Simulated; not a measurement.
Start of a relaxation of (SrTe)3/(BaS)13 rock salt (001) superlattice on BaS:

```
CELL_PARAMETERS angstrom
      4.54567     0.00000     0.00000
      0.00000     4.54567     0.00000
      0.00000     0.00000    52.11513
ATOMIC_POSITIONS crystal
  Sr 0.00000 0.00000 0.00000
  Te 0.50000 0.50000 0.00000
  Sr 0.50000 0.50000 0.06607
  Te 0.00000 0.00000 0.06607
  Sr 0.00000 0.00000 0.13213
  Te 0.50000 0.50000 0.13213
  Ba 0.50000 0.50000 0.19600
  S  0.00000 0.00000 0.19600
  Ba 0.00000 0.00000 0.25768
  S  0.50000 0.50000 0.25768
  Ba 0.50000 0.50000 0.31936
  S  0.00000 0.00000 0.31936
  Ba 0.00000 0.00000 0.38104
  S  0.50000 0.50000 0.38104
  Ba 0.50000 0.50000 0.44271
  S  0.00000 0.00000 0.44271
  Ba 0.00000 0.00000 0.50439
  S  0.50000 0.50000 0.50439
  Ba 0.50000 0.50000 0.56607
  S  0.00000 0.00000 0.56607
  Ba 0.00000 0.00000 0.62774
  S  0.50000 0.50000 0.62774
  Ba 0.50000 0.50000 0.68942
  S  0.00000 0.00000 0.68942
  Ba 0.00000 0.00000 0.75110
  S  0.50000 0.50000 0.75110
  Ba 0.50000 0.50000 0.81277
  S  0.00000 0.00000 0.81277
  Ba 0.00000 0.00000 0.87445
  S  0.50000 0.50000 0.87445
  Ba 0.50000 0.50000 0.93613
  S  0.00000 0.00000 0.93613
```

Calculation: PBE (plane waves to 420 eV, PAW). Spin–orbit coupling is left out. Its k-point mesh 5×5×1, Fermi–Dirac width 0.01 eV.

Held fixed: cell quantities a, b, angles; free forces relaxed under 0.02 eV/Å.

Question: What does it relax into, and how much energy is released?

Answer: The energy falls by 0.100 eV, and the end has space group P4/mmm, which the start had and the run cannot lower.

```
CELL_PARAMETERS angstrom
      4.54567     0.00000     0.00000
      0.00000     4.54567     0.00000
      0.00000     0.00000    52.03528
ATOMIC_POSITIONS crystal
  Sr 0.00000 0.00000 0.99881
  Te 0.50000 0.50000 0.00181
  Sr 0.50000 0.50000 0.06607
  Te 0.00000 0.00000 0.06607
  Sr 0.00000 0.00000 0.13332
  Te 0.50000 0.50000 0.13032
  Ba 0.50000 0.50000 0.19630
  S  0.00000 0.00000 0.19463
  Ba 0.00000 0.00000 0.25703
  S  0.50000 0.50000 0.25753
  Ba 0.50000 0.50000 0.31907
  S  0.00000 0.00000 0.31893
  Ba 0.00000 0.00000 0.38077
  S  0.50000 0.50000 0.38081
  Ba 0.50000 0.50000 0.44255
  S  0.00000 0.00000 0.44254
  Ba 0.00000 0.00000 0.50431
  S  0.50000 0.50000 0.50431
  Ba 0.50000 0.50000 0.56607
  S  0.00000 0.00000 0.56607
  Ba 0.00000 0.00000 0.62782
  S  0.50000 0.50000 0.62782
  Ba 0.50000 0.50000 0.68958
  S  0.00000 0.00000 0.68959
  Ba 0.00000 0.00000 0.75136
  S  0.50000 0.50000 0.75132
  Ba 0.50000 0.50000 0.81306
  S  0.00000 0.00000 0.81320
  Ba 0.00000 0.00000 0.87510
  S  0.50000 0.50000 0.87461
  Ba 0.50000 0.50000 0.93584
  S  0.00000 0.00000 0.93750
```
